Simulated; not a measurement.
A 65-atom cell of Be interstitial in zinc-blende InP, charge +2, off equilibrium (a step of a relaxation). Level of theory: PBE, PAW (plane waves to 420 eV). 2×2×2 shifted k-points, no spin polarisation. The relaxation began from host sites, with small random moves. Other starts of this defect can end lower.

```
65
Lattice="11.920 0.000 0.000 0.000 0.000 -11.920 0.000 11.920 0.000" Properties=species:S:1:pos:R:3 pbc="T T T"
In     0.004    -0.017     0.002
In     0.003     2.978    -2.971
In     2.987     2.982     0.019
In     2.968    -0.024    -2.965
P      1.496     4.458    -1.486
P      1.463     1.454    -4.442
P      4.439     1.455    -1.457
P      4.540     4.367    -4.551
In    -0.001     5.974     0.005
In    -0.002     8.940    -2.960
In     2.965     8.936     0.001
In     2.965     5.971    -2.968
P      1.487    10.426    -1.487
P      1.492     7.444    -4.478
P      4.477     7.443    -1.495
P      4.446    10.415    -4.452
In    -0.010    -0.008    -5.967
In    -0.001     2.975    -8.929
In     2.833     2.964    -5.967
In     2.978    -0.009    -8.943
P      1.482     4.490    -7.468
P      1.494     1.498   -10.423
P      4.540     1.571    -7.366
P      4.467     4.484   -10.425
In     0.005     5.960    -5.967
In    -0.002     8.944    -8.957
In     2.979     8.939    -5.965
In     2.974     5.968    -8.953
P      1.493    10.431    -7.441
P      1.484     7.449   -10.430
P      4.449     7.451    -7.461
P      4.476    10.424   -10.420
In     5.958    -0.009     0.015
In     5.942     2.984    -2.820
In     8.938     2.977     0.007
In     8.964    -0.032    -2.950
P      7.479     4.488    -1.473
P      7.337     1.580    -4.561
P     10.424     1.503    -1.494
P     10.449     4.498    -4.437
In     5.955     5.954     0.005
In     5.951     8.938    -2.984
In     8.954     8.942     0.004
In     8.949     5.981    -2.961
P      7.430    10.430    -1.491
P      7.469     7.457    -4.450
P     10.432     7.452    -1.478
P     10.421    10.430    -4.481
In     5.952    -0.136    -5.959
In     5.956     2.977    -9.070
In     9.090     2.974    -5.949
In     8.952    -0.015    -8.944
P      7.348     4.367    -7.344
P      7.474     1.465   -10.439
P     10.431     1.475    -7.459
P     10.425     4.452   -10.420
In     5.936     6.094    -5.940
In     5.959     8.941    -8.923
In     8.926     8.945    -5.965
In     8.963     5.988    -8.965
P      7.462    10.429    -7.463
P      7.433     7.446   -10.422
P     10.422     7.448    -7.435
P     10.432    10.429   -10.434
Be     5.992     2.975    -5.942
```

Question: Which atoms (counted from 1) feel the largest forces, and how much energy is released by the end of this relaxation?

Answer: 
| atom | Fx | Fy | Fz | size (eV/Å) |
|---|---|---|---|---|
| In51 | -0.33 | 0.11 | 0.10 | 0.36 |
| In57 | 0.10 | -0.30 | 0.00 | 0.32 |
| In50 | 0.11 | -0.10 | 0.28 | 0.32 |
Relaxation lowers the energy by 0.051 eV.
